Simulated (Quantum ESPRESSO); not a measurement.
# σyy against uniaxial strain in zinc-blende GaN (space group 216): C12 (Quantum ESPRESSO, LDA)

```yaml
crystal:
  lattice:
    - [0.00000, 2.23147, 2.23147]
    - [2.19800, 0.00000, 2.23147]
    - [2.19800, 2.23147, 0.00000]
  atoms:
    - { symbol: Ga, position: [0.00000, 0.00000, 0.00000] }
    - { symbol: N, position: [0.75000, 0.75000, 0.75000] }
```

Method of the run: LDA (PZ), GBRV 1.5 ultrasoft (LDA) pseudopotentials (plane waves; Quantum ESPRESSO). Settings: ecutwfc = 65 Ry; ecutrho = 325 Ry; occupations = smearing; smearing = fd; degauss = 0.000734986 Ry; potentials = {Ga: ga_lda_v1.4.uspp.F.UPF, N: n_lda_v1.2.uspp.F.UPF}; K_POINTS = automatic 14 14 14 0 0 0; conv_thr = 1e-10 Ry. The cell above is the first row's. The rows stretch one cube axis (x) by the strain ε and hold the other two. Stress is positive in tension. In all rows fractional positions and the k mesh are held.

```
ε (%)  σyy (GPa)
-----  ---------
-1.5           ?
-1.0       -1.24
-0.5       -0.42
0.0         0.41
0.5         1.18
1.0         1.90
1.5         2.65
2.0         3.34
```

Problem. Fit σyy against ε with a parabola, and predict the withheld value at ε = -1.5.

Solution. Least squares gives σyy = 0.395 + 1.5812·ε - 0.0548·ε². Residuals (row less fit): 0.001, -0.011, 0.015, 0.008, -0.021, 0.006, 0.002; standard error 0.015 (degrees of freedom: 4). The slope at ε = 0, 1.5812 GPa per cent, gives C12 ≈ 100 × 1.5812 = 158 GPa, for the static lattice. At the withheld row, σyy = 0.395 + 1.5812 × (-1.5) - 0.0548 × (-1.5)² = -2.100 GPa. The calculation gives -2.10 GPa, which the fit meets to the printed digits. The row lies outside the fitted rows, so this is an extrapolation. From the scatter of the fitted rows alone, a prediction at this place has a standard error of 0.028 GPa, so the miss is 0.0 times that.

Carrying the step between the two nearest rows on in a straight line would have given -2.06, off by 0.04; series whose last step already gives the withheld value aren't shown. The reference cell has the volume at which an earlier scan in this program and functional put its minimum by a fit. This is a metastable polymorph. The runs keep the symmetry of the cell, so they don't test it for distortions. The unstrained cell stands at a pressure of -0.41 GPa, and the constants belong to that pressure. By symmetry this strain leaves no force on the atoms; the largest in the rows is 0.000 eV/Å. Cutoffs and mesh are single choices, not tested for convergence of this quantity. Series with a scatter that would blur these digits, or in which a gap closes, are not shown. Strain series were run only where this level's volume lies within 10 % of a first guess from the measured size.
